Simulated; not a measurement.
## ZrSe2: response to strain

The parent structure is ZrSe$_{2}$ in the CdI2 type structure (space group P-3m1, No. 164; a = 3.660 Å, c = 5.841 Å; layered, stacked along the Cartesian z axis; relaxed with 0.1 eV smearing). Axes: x lies along a and z along c of the hexagonal cell.

Strains are applied to the cell and any free atomic positions relax; under biaxial strain the out-of-plane vector relaxes too; under stress the whole cell relaxes.

Computed with PBEsol-D3(BJ) (PAW; 420 eV plane waves; scalar-relativistic without spin-orbit coupling).

Notes on the quantities. pressure: mean of the normal stresses, compression positive.

```tsv
change	volume per atom	pressure	space group
base	22.59 Å³	0.0 GPa	P-3m1 (No. 164)
biaxial strain −3.70 %, plane normal [001], relaxed out of plane	21.27 Å³	3.5 GPa	P-3m1 (No. 164)
biaxial strain +0.59 %, plane normal [001], relaxed out of plane	22.80 Å³	-0.5 GPa	P-3m1 (No. 164)
biaxial strain +3.21 %, plane normal [001], relaxed out of plane	23.74 Å³	-2.6 GPa	P-3m1 (No. 164)
isotropic strain −1.72 %	21.44 Å³	2.8 GPa	P-3m1 (No. 164)
uniaxial strain ε_xx = −5.22 %	21.41 Å³	3.0 GPa	C2/m (No. 12)
uniaxial strain ε_xx = +5.77 %	23.89 Å³	-2.7 GPa	C2/m (No. 12)
uniaxial strain ε_zz = +2.85 %	23.23 Å³	-0.8 GPa	P-3m1 (No. 164)
uniaxial stress, 1 GPa tension along x	22.72 Å³	–	C2/m (No. 12)
```

Beyond what the load breaks, stability against distortions was not tested. The final runs are not spin-polarised.
